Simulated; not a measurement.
A working input for TaRu (P4/mmm, 2 atoms in the cell) (DFT, revPBE, plane waves, default PAW files made with PBE):

Input:
```yaml
# TaRu
crystal:
  lattice:
    - [3.053000, 0.000000, 0.000000]
    - [0.000000, 3.053000, 0.000000]
    - [0.000000, 0.000000, 3.389000]
  atoms:
    - { symbol: Ru, position_ang: [0.000000, 0.000000, 0.000000] }
    - { symbol: Ta, position_ang: [1.526500, 1.526500, 1.694500] }
basis:
  ecutwfc: 420.0
kpoints:
  mp_grid: { grid: [11, 11, 10], shift: [0.5, 0.5, 0.5] }
hamiltonian:
  xc: revpbe
  pseudopotentials: { kind: paw }
scf:
  occupations: { method: fermi_dirac, width: 0.1 }
output:
  forces: true
  eigenvalues: true
  stress: true
```

The run converged in 6 iterations: free energy E − TS (on the zero of these files) -15825.7102 eV; Fermi level (on the code's own zero) 21.53 eV; pressure 5.94 GPa. Each of these slips is then made, one at a time:

(1)
```diff
-  occupations: { method: fermi_dirac, width: 0.1 }
+  occupations: { method: fermi_dirac, width: 2.0 }
```

(2)
```diff
-    - [0.000000, 0.000000, 3.389000]
+    - [3.053000, 3.053000, 0.000000]
```

**Question.** What happens in each case?

**Answer.** 
(1) A smearing width that is far too large. The run converged in 7 iterations without an error; against the sound input the free energy falls by 5.75 eV/atom and the pressure goes from 5.94 to 61.54 GPa.

(2) Linearly dependent lattice vectors. The program stopped before any SCF iteration, with the message: Error: invalid value for `crystal.lattice`: the lattice is degenerate (Ω = 0 Å³): its volume is under 1e-10 Å³.

The starting cell comes from a database of published, mostly measured structures (it also holds non-ambient and calculated ones), without a prior relaxation at this level. Spin polarisation is off. In the base run, with a pressure of about 6 GPa the cell is away from its equilibrium volume at this level. The program's pressure includes its estimate of the finite-basis (Pulay) stress.

Left out of this page: 4 runs of the series outside the window shown, repeating another row's setting, or not comparable; 1 run of the series stopped by limits of time or memory.
